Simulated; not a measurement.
Base system: HfS2 in the CdI2 type structure (space group P-3m1, No. 164; a = 3.606 Å, c = 5.768 Å; layered, stacked along the Cartesian z axis).

Computed with plane-wave PAW DFT at the PBE-D3(BJ) level (unnamed code 420 eV), spin-orbit coupling left out.

For the base:

| Item | Result |
|---|---|
| Density | 6.20 g/cm³ |
| Band gap | 0.85 eV |

Perturbation: the layers are restacked (two layers a cell, second turned by 180° and shifted by a/√3 one way, start P6_3mc; a/√3 is a third of the long diagonal of a hexagonal layer's cell, and shifts in brackets are in units of the in-plane vectors) and relaxed.

Starting cell:

```yaml
crystal:
  lattice:
    - [-1.80285, -3.12263, 0.00000]
    - [-1.80285, 3.12263, 0.00000]
    - [0.00000, 0.00000, -11.53527]
  atoms:
    - { symbol: S, position: [0.66667, 0.33333, 0.00000] }
    - { symbol: Hf, position: [0.00000, 0.00000, 0.87374] }
    - { symbol: S, position: [0.33333, 0.66667, 0.74748] }
    - { symbol: S, position: [0.66667, 0.33333, 0.50000] }
    - { symbol: Hf, position: [0.33333, 0.66667, 0.37374] }
    - { symbol: S, position: [0.00000, 0.00000, 0.24748] }
```

### Question
Estimate the effect on the density and band gap.

### Answer
The density shrinks by 0.09 g/cm³ to 6.11 g/cm³; the band gap grows by 0.11 eV, from 0.85 eV to 0.96 eV.

With Hf present, leaving out spin-orbit coupling can change the band edges. Gaps are Kohn–Sham eigenvalue differences; semilocal functionals usually give less than the measured gap. Stability against distortions was not tested.
